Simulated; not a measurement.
Here is the system:

```xyz
10
Lattice="0.0000 4.3603 4.3603 4.3603 0.0000 4.3603 4.3603 4.3603 0.0000" Properties=species:S:1:pos:R:3 pbc="T T T"
Rb     6.5404     6.5404     6.5404
Rb     2.1801     2.1801     2.1801
Na     4.3603     4.3603     4.3603
Sb     0.0000     0.0000     0.0000
O      1.9741     4.3603     4.3603
O      6.7464     4.3603     4.3603
O      4.3603     1.9741     4.3603
O      4.3603     6.7464     4.3603
O      4.3603     4.3603     1.9741
O      4.3603     4.3603     6.7464
```

Spin-polarised, with starting moments of sign Rb0 Rb0 Na0 Sb0 O+ O+ O+ O+ O+ O+.

The values are results of PBEsol, without spin-orbit coupling, not measurements. Settings: 9×9×9 k-points, 0.05 eV Fermi–Dirac smearing.

Q: Predict the largest site moment and band gap.

A: 
- Largest site moment: 0.59 μB
- Band gap: zero

The magnetic state is the one reached from the starting moments; the real material's order can differ, and small cells can't hold many antiferromagnetic ones. Spin-orbit coupling, missing from the scalar runs, can matter with Sb. No phonon test of stability was made. The cell was made from Rb2NaSbF6 by this change: F → O; the result is a hypothetical phase, not in the database extracts checked.
